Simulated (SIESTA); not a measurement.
Worked example: relaxation of cell and atoms of HgI2 (Cmc2_1, 6 atoms in the cell) in SIESTA.

Method of the run: SIESTA with GGA PBEsol, numerical atomic orbitals DZP, PseudoDojo PBEsol standard norm-conserving potentials (rewritten from UPF to PSML).

```
CELL_PARAMETERS angstrom
      2.36680    -3.70415     0.00000
      2.36680     3.70415     0.00000
      0.00000     0.00000    13.94300
ATOMIC_POSITIONS crystal
  Hg 0.34140 0.65860 0.99610
  Hg 0.65860 0.34140 0.49610
  I  0.08940 0.91060 0.86320
  I  0.91060 0.08940 0.36320
  I  0.59310 0.40690 0.12890
  I  0.40690 0.59310 0.62890
```

Reference input (self-consistent single point, DFT, GGA PBEsol, numerical atomic orbitals DZP, PseudoDojo PBEsol standard norm-conserving potentials (rewritten from UPF to PSML)): XC.functional = GGA; XC.authors = PBEsol; potentials = PseudoDojo PBEsol standard; PAO.BasisSize = DZP; PAO.EnergyShift = 0.01 Ry; MeshCutoff = 400 Ry; kgrid.MonkhorstPack = 4 4 2 shifted by 0.5 0.5 0.5; OccupationFunction = FD; ElectronicTemperature = 0.1 eV; MaxSCFIterations = 150; SCF.Mixer.Method = Pulay; SCF.Mixer.Weight = 0.2. This run's input differs from it in these lines:

```diff
@@ -30,3 +30,3 @@
 PAO.EnergyShift              0.01 Ry
-MeshCutoff                   400 Ry
+MeshCutoff                   560 Ry
 %block kgrid.MonkhorstPack
@@ -45,2 +45,7 @@
 Diag.ParallelOverK           true
+MD.TypeOfRun                 CG
+MD.Steps                     40
+MD.MaxForceTol               0.02 eV/Ang
+MD.VariableCell              true
+MD.MaxStressTol              0.05 GPa
 WriteForces                  true
```

Output (repeated stretches shortened):

```
        iscf     Eharris(eV)        E_KS(eV)     FreeEng(eV)     dDmax    Ef(eV) dHmax(eV)
   scf:    1   -10313.105440   -10401.666393   -10401.668799  1.666456 -0.119038 42.452627
   scf:    2   -10493.349850   -10457.788806   -10457.788807  0.850758 -2.365062 14.654331
   scf:    3   -10466.779523   -10463.338572   -10463.338573  0.388055 -2.780442  3.955430
   scf:    4   -10463.638530   -10463.746287   -10463.746292  0.236195 -3.028652  1.708644
   scf:    5   -10463.740633   -10463.825229   -10463.825231  0.144238 -3.013169  1.256779
   [... 3 lines left out ...]
   scf:    9   -10463.863864   -10463.863862   -10463.863866  0.000765 -3.100826  0.003177
   scf:   10   -10463.863863   -10463.863862   -10463.863866  0.000134 -3.100944  0.001072
   scf:   11   -10463.863862   -10463.863862   -10463.863866  0.000107 -3.100971  0.002267
   scf:   12   -10463.863862   -10463.863862   -10463.863866  0.000095 -3.101046  0.000023
SCF Convergence by DM+H criterion
max |DM_out - DM_in|         :     0.0000952962
max |H_out - H_in|      (eV) :     0.0000233119
SCF cycle converged after 12 iterations

Using DM_out to compute the final energy and forces

siesta: E_KS(eV) =           -10463.8639

siesta: E_KS - E_eggbox =    -10463.8639

siesta: Atomic forces (eV/Ang):
     1   -0.000000    0.005864   -0.008794
     2   -0.000000   -0.005864   -0.008794
     3   -0.000000    0.314409    0.199583
     4   -0.000000   -0.314409    0.199583
     5   -0.000005   -0.365412   -0.190457
     6   -0.000005    0.365412   -0.190457
   Tot   -0.000009   -0.000000    0.000664
   Max    0.365412
   Res    0.185172    sqrt( Sum f_i^2 / 3N )
   Max    0.365412    constrained

   [... lines left out ...]
siesta: Pressure (static):        -32.72022940  kBar
siesta: Pressure (total):        -32.72022940  kBar
No target stress found, assuming hydrostatic MD.TargetPressure.
Target stress (kBar)
outcell: Cell volume (Ang**3)        :    187.0163
        iscf     Eharris(eV)        E_KS(eV)     FreeEng(eV)     dDmax    Ef(eV) dHmax(eV)
siesta: Pressure (static):         -0.07524802  kBar
siesta: Pressure (total):         -0.07524802  kBar
outcell: Cell volume (Ang**3)        :    187.0163
siesta: FreeEng =    -10465.309923
   [... lines left out ...]
siesta:    -0.000086    0.000000    0.000002
siesta:     0.000000    0.000083   -0.000003
siesta:     0.000002   -0.000003    0.000143

siesta: Cell volume =        187.016301 Ang**3

siesta: Pressure (static):
siesta:                Solid            Molecule  Units
siesta:          -0.00000051         -0.00000173  Ry/Bohr**3
siesta:          -0.00004697         -0.00015874  eV/Ang**3
siesta:          -0.07524802         -0.25433154  kBar
```

The run converged, but not to the phase it started from. The start is a crystal of linear I–Hg–I molecules at 40.7 Å³ per atom. The relaxation collapsed it into nearly hexagonal layers of the CdI2 kind, with six iodine neighbours around each Hg. The cell, volume and gap below belong to that denser layered structure, not to the molecular crystal.

Summary of the result:
- Free energy E − TS = -10465.3099 eV
- Top of the valence band (on the code's own zero) = -3.56 eV
- Gap on the k-point mesh = 1.71 eV
- Pressure = -0.01 GPa
- Largest force (vector length) = 0.011 eV/Å
- Final cell = a = b = 4.116 Å, c = 12.673 Å, α = β = 90.00°, γ = 119.41°
- Final volume per atom = 31.17 Å³
- Relaxation steps = 31

The starting cell comes from a database of published, mostly measured structures (it also holds non-ambient and calculated ones), without a prior relaxation at this level. Spin-orbit coupling is off. Values carry the incompleteness of an atom-centred basis. The shifted mesh does not hold Γ, so a gap read on it misses any band edge there.

Cost on one core of a shared machine: roughly 10 min.
